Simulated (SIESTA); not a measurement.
SIESTA run on Li (Im-3m, 1 atom in the cell): self-consistent single point.

Computed with SIESTA with GGA PBEsol, numerical atomic orbitals TZP, PseudoDojo PBEsol standard norm-conserving potentials (rewritten from UPF to PSML).

The change in words: lattice scaled by 0.98; kgrid.MonkhorstPack: 13 13 13 → 8 8 8. Reference geometry:
```
CELL_PARAMETERS angstrom
     -1.75023     1.75023     1.75023
      1.75023    -1.75023     1.75023
      1.75023     1.75023    -1.75023
ATOMIC_POSITIONS crystal
  Li 0.00000 0.00000 0.00000
```

Reference input (self-consistent single point, DFT, GGA PBEsol, numerical atomic orbitals TZP, PseudoDojo PBEsol standard norm-conserving potentials (rewritten from UPF to PSML)): XC.functional = GGA; XC.authors = PBEsol; potentials = PseudoDojo PBEsol standard; PAO.BasisSize = TZP; PAO.EnergyShift = 0.01 Ry; MeshCutoff = 350 Ry; kgrid.MonkhorstPack = 13 13 13; OccupationFunction = MP; OccupationMPOrder = 0; ElectronicTemperature = 1160.45 K; PAO.Polarization.NonPerturbative = true; MaxSCFIterations = 150. This run's input differs from it in these lines:

```diff
@@ -9,7 +9,7 @@
 %endblock ChemicalSpeciesLabel
-LatticeConstant              3.031496 Ang
+LatticeConstant              2.970866 Ang
 %block LatticeVectors
-    -0.577350259    0.577350259    0.577350259
-     0.577350259   -0.577350259    0.577350259
-     0.577350259    0.577350259   -0.577350259
+    -0.577350173    0.577350173    0.577350173
+     0.577350173   -0.577350173    0.577350173
+     0.577350173    0.577350173   -0.577350173
 %endblock LatticeVectors
@@ -27,5 +27,5 @@
 %block kgrid.MonkhorstPack
-   13   0   0  0.0
-    0  13   0  0.0
-    0   0  13  0.0
+    8   0   0  0.0
+    0   8   0  0.0
+    0   0   8  0.0
 %endblock kgrid.MonkhorstPack
```

Log, with long lists cut:

```
        iscf     Eharris(eV)        E_KS(eV)     FreeEng(eV)     dDmax    Ef(eV) dHmax(eV)
   scf:    1     -192.379322     -194.480322     -194.485444  0.743602 -6.118927  0.401097
   scf:    2     -194.480591     -194.480457     -194.485551  0.003429 -6.124162  0.293906
   scf:    3     -194.480849     -194.480657     -194.485676  0.009508 -6.138733  0.000846
   scf:    4     -194.480658     -194.480658     -194.485676  0.000110 -6.139236  0.000240
   scf:    5     -194.480657     -194.480657     -194.485676  0.000010 -6.139229  0.000075
SCF Convergence by DM+H criterion
max |DM_out - DM_in|         :     0.0000098818
max |H_out - H_in|      (eV) :     0.0000745577
SCF cycle converged after 5 iterations

Using DM_out to compute the final energy and forces

siesta: E_KS(eV) =             -194.4807

siesta: E_KS - E_eggbox =      -194.4807

siesta: Atomic forces (eV/Ang):
     1    0.000000   -0.000000   -0.000000
   Tot    0.000000   -0.000000   -0.000000
   Max    0.000000
   Res    0.000000    sqrt( Sum f_i^2 / 3N )
   Max    0.000000    constrained

Stress tensor Voigt[x,y,z,yz,xz,xy] (kbar):       -5.65       -5.65       -5.65        0.13        0.13        0.13
(Free)E + p*V (eV/cell)     -194.4145
Target enthalpy (eV/cell)     -194.4857

siesta: Program's energy decomposition (eV):
siesta: FreeEng =      -194.485676

siesta: Stress tensor (static) (eV/Ang**3):
siesta:    -0.003525    0.000079    0.000079
siesta:     0.000079   -0.003525    0.000079
siesta:     0.000079    0.000079   -0.003525

siesta: Cell volume =         20.184922 Ang**3

siesta: Pressure (static):
siesta:                Solid            Molecule  Units
siesta:           0.00003839          0.00003839  Ry/Bohr**3
siesta:           0.00352502          0.00352502  eV/Ang**3
siesta:           5.64769827          5.64769827  kBar
```

The run converged in 5 iterations. Against the reference run the free energy rises by 12.4 meV/atom and the pressure goes from -0.40 to 0.56 GPa. Most of the energy rise is an artefact of the coarser k-mesh, not the cost of compression: the pressure changes sign between the two volumes, so the work of compression nearly cancels.

The starting cell has typed, rounded lattice constants, without a prior relaxation at this level. Its lattice was rescaled by up to half a per cent. For this run, on top of that: lattice scaled by 0.98. Values carry the incompleteness of an atom-centred basis.
